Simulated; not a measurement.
Start of a relaxation of (LiBr)6/(KF)6 rock salt (001) superlattice on LiBr:

```xyz
24
Lattice="3.8962 0.0000 0.0000 0.0000 3.8962 0.0000 0.0000 0.0000 32.6010" Properties=species:S:1:pos:R:3 pbc="T T T"
Li     0.0000     0.0000     0.0000
Br     1.9481     1.9481     0.0000
Li     1.9481     1.9481     2.7550
Br     0.0000     0.0000     2.7550
Li     0.0000     0.0000     5.5100
Br     1.9481     1.9481     5.5100
Li     1.9481     1.9481     8.2650
Br     0.0000     0.0000     8.2650
Li     0.0000     0.0000    11.0200
Br     1.9481     1.9481    11.0200
Li     1.9481     1.9481    13.7750
Br     0.0000     0.0000    13.7750
K      0.0000     0.0000    16.4917
F      1.9481     1.9481    16.4917
K      1.9481     1.9481    19.1702
F      0.0000     0.0000    19.1702
K      0.0000     0.0000    21.8487
F      1.9481     1.9481    21.8487
K      1.9481     1.9481    24.5272
F      0.0000     0.0000    24.5272
K      0.0000     0.0000    27.2057
F      1.9481     1.9481    27.2057
K      1.9481     1.9481    29.8843
F      0.0000     0.0000    29.8843
```

The numbers are results of PBE (plane waves to 420 eV, PAW), not measurements. Scalar-relativistic, without spin–orbit coupling. Its k-point mesh 6×6×1, Fermi–Dirac width 0.01 eV.

Held fixed: cell quantities a, b, angles; free forces relaxed under 0.02 eV/Å.

### Question
What does it relax into, and how much energy is released?

### Answer
The energy falls by 0.513 eV, and the end has space group P4/nmm, which the start had and the run cannot lower.

```xyz
24
Lattice="3.8962 0.0000 0.0000 0.0000 3.8962 0.0000 0.0000 0.0000 33.6840" Properties=species:S:1:pos:R:3 pbc="T T T"
Li     0.0000     0.0000     0.2735
Br     1.9481     1.9481     0.2366
Li     1.9481     1.9481     2.9621
Br     0.0000     0.0000     2.9855
Li     0.0000     0.0000     5.7480
Br     1.9481     1.9481     5.7365
Li     1.9481     1.9481     8.4846
Br     0.0000     0.0000     8.4961
Li     0.0000     0.0000    11.2705
Br     1.9481     1.9481    11.2471
Li     1.9481     1.9481    13.9591
Br     0.0000     0.0000    13.9960
K      0.0000     0.0000    17.2718
F      1.9481     1.9481    17.2190
K      1.9481     1.9481    19.9176
F      0.0000     0.0000    19.9295
K      0.0000     0.0000    22.6147
F      1.9481     1.9481    22.6110
K      1.9481     1.9481    25.3019
F      0.0000     0.0000    25.3056
K      0.0000     0.0000    27.9990
F      1.9481     1.9481    27.9871
K      1.9481     1.9481    30.6448
F      0.0000     0.0000    30.6976
```
